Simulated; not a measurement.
Amorphous Sn18O36, 54 atoms at 5.72 g/cm³, one PBE-relaxed geometry, zone centre. Methods: PBE, scalar-relativistic without spin-orbit coupling; r2SCAN, scalar-relativistic without spin-orbit coupling. Plane waves to 420 eV (r2SCAN 500 eV). At PBE the levels at the filled edge of the gap are localised (band-tail or defect states), and the nearest spread-out levels lie 1.0 eV apart at the zone centre. All rungs ran without spin polarisation.

It comes from a melt-quench run on a machine-learned potential (CHGNet), relaxed afterwards by DFT. O atoms were pushed apart under 1.9 Å during the dynamics, to hinder bonds among them. It is the lowest in DFT energy of 2 quenches. It is a model cell: composition and starting density were chosen by hand, and all elements were melted together. No dispersion term was used. A short ab initio anneal came between quench and relaxation. Its density started from a set value of 5.72 and ended at 5.72 g/cm³. The simulated quench (nominally 84 K/ps over its main leg) is rapid and tends to freeze in more defects than a deposited or slowly cooled glass has. Values belong to this one cell and scatter from quench to quench. The volume was held where the preparation left it, at a PBE pressure of -0.7 GPa (tension). Stress components on the final sampling reach 4.1 GPa.

The relaxation ran on the zone centre alone. At PBE the level gap is 0.67 eV on a 2×2×2 Γ-centred mesh, and the spacing at the zone centre alone 0.72 eV.

**Question.** What zone-centre spacing does r2SCAN give, roughly?

**Answer.** 1.16 eV (+0.44 eV against PBE).

The highest filled and the lowest empty state spread over these numbers of atoms (participation numbers): PBE: 7.4 and 48.4; r2SCAN: 5.7 and 48.9.
